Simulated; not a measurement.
Start from SnSe in the GeS type structure (space group Pnma, No. 62; a = 11.2301 Å, b = 4.1117 Å, c = 4.2372 Å).

It is then changed as follows: every Sn is replaced by Ge; the structure is relaxed again.

Levels (PAW): PBEsol-D3(BJ) (420 eV, scalar-relativistic without spin-orbit coupling); r2SCAN (500 eV, spin-orbit coupling left out); HSE06 (420 eV, scalar-relativistic without spin-orbit coupling).

One geometry, relaxed with PBEsol-D3(BJ), under each level:

```tsv
level	band gap	lowest conduction level above the VBM at special points
PBEsol-D3(BJ)	0.11 eV	Γ 0.12 eV; Y 0.74 eV; Z 0.95 eV; U 0.95 eV
r2SCAN	0.32 eV	Γ 0.32 eV; Y 1.08 eV; Z 1.21 eV; U 1.18 eV
HSE06	0.58 eV	Γ 0.58 eV; Y 1.27 eV; Z 1.43 eV
```

Single points use the geometry relaxed with PBEsol-D3(BJ). The hybrid gap comes from the SCF mesh plus the semilocal run's edge points and a few special points and is an upper bound. Stability against distortions was not tested. The relaxed GeSe cell (a = 10.52 Å, b = 3.82 Å, c = 4.14 Å) is compressed by r2SCAN's measure (pressure 5.0 GPa), so the gaps reflect this geometry as well as the level. A zero or small gap of GeSe and SnSe can come from the functional or the geometry it gives rather than be a property of the material.
